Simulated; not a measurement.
Start of a relaxation of Nb 2H (hh) (in a parent form that need not be the stable one):

```yaml
crystal:
  lattice:
    - [2.99106, 0.00000, 0.00000]
    - [-1.49553, 2.59034, 0.00000]
    - [0.00000, 0.00000, 4.88438]
  atoms:
    - { symbol: Nb, position: [0.00000, 0.00000, 0.00000] }
    - { symbol: Nb, position: [0.33333, 0.66667, 0.50000] }
```

Level of theory: PBE (plane waves to 420 eV, PAW). No spin–orbit coupling; the runs are not spin-polarised. Its k-point mesh 21×21×11, Fermi–Dirac width 0.05 eV.

Held fixed: nothing of the cell; free forces relaxed under 0.01 eV/Å.

Problem. What does it relax into, and how much energy is released?

Solution. The energy falls by 0.114 eV, and the end has space group P6_3/mmc, which the start had and the run cannot lower.

```yaml
crystal:
  lattice:
    - [2.86833, 0.00000, 0.00000]
    - [-1.43417, 2.48405, 0.00000]
    - [0.00000, 0.00000, 5.24153]
  atoms:
    - { symbol: Nb, position: [0.00000, 0.00000, 0.00000] }
    - { symbol: Nb, position: [0.33333, 0.66667, 0.50000] }
```
